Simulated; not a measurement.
Start from MgS in the rock salt structure (space group Fm-3m, No. 225; a = 5.155 Å). Axes: x, y, z lie along the cube axes.

Now apply this change: the cell is stretched by 3.71 % along x with no lateral relaxation; the atoms relax in the strained cell.

Levels (PAW): PBE-D3(BJ) (420 eV, no spin-orbit coupling); r2SCAN (500 eV, scalar-relativistic without spin-orbit coupling); HSE06 (420 eV, without spin-orbit coupling).

At the geometry relaxed with PBE-D3(BJ), these levels gave the following band gaps, in shuffled order: (a) 3.29 eV, (b) 2.63 eV, (c) 3.62 eV.

**Question.** Match each gap to its level.

**Answer.** (a) r2SCAN; (b) PBE-D3(BJ); (c) HSE06.

Single points use the geometry relaxed with PBE-D3(BJ). HSE06 was sampled on its mesh, a few special points and the semilocal edge points, so its gap is an upper bound. No phonon test of stability was made. The base started in Pnma and relaxed to Fm-3m at this level.
